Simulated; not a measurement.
**MgSe, response to strain**

Start from MgSe in the rock salt structure (space group Fm-3m, No. 225; a = 5.4722 Å). Axes: x, y, z lie along the cube axes.

Strains are applied to the cell and any free atomic positions relax; under biaxial strain the out-of-plane vector relaxes too.

Calculations: r2SCAN, no SOC.

```csv
"biaxial strain, plane normal [001], relaxed out of plane (%)",band gap (eV)
0,2.48
1.48,2.34
2.61,?
4.98,2.09
```

Problem. Fit E_g = E₀ + Dε (ε in %) to the rows shown and predict the withheld row.

Solution. Least squares on the printed values gives E₀ = 2.47 eV, D = -77.1 meV per % of strain (largest residual 0.02 eV); this predicts 2.27 eV, and the run gives 2.24 eV, 0.03 lower.

Stability against distortions was not tested.
